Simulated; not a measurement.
Base system: BeSe in the zinc blende structure (space group F-43m, No. 216).

```yaml
crystal:
  lattice:
    - [0.00000, 2.58101, 2.58101]
    - [2.58101, 0.00000, 2.58101]
    - [2.58101, 2.58101, 0.00000]
  atoms:
    - { symbol: Se, position: [0.25000, 0.25000, 0.25000] }
    - { symbol: Be, position: [0.00000, 0.00000, 0.00000] }
```

Cartesian axes are those of the cell as printed.

All numbers come from r2SCAN, no spin-orbit coupling.

It is then changed as follows: tensor shear ε_xy = −3.99 % (engineering shear γ = -0.0798); the atoms relax in the strained cell.

What happens to the energy relative to the base, largest internal atomic displacement and stress?

The energy goes up by 24 meV/atom; the largest internal atomic displacement comes out as 0.021 Å; the stress (xx, yy, zz, yz, xz, xy; compression positive) comes out as (0.55, 0.55, -0.05, 0.00, 0.00, 5.69) GPa.

Stability against distortions was not tested.
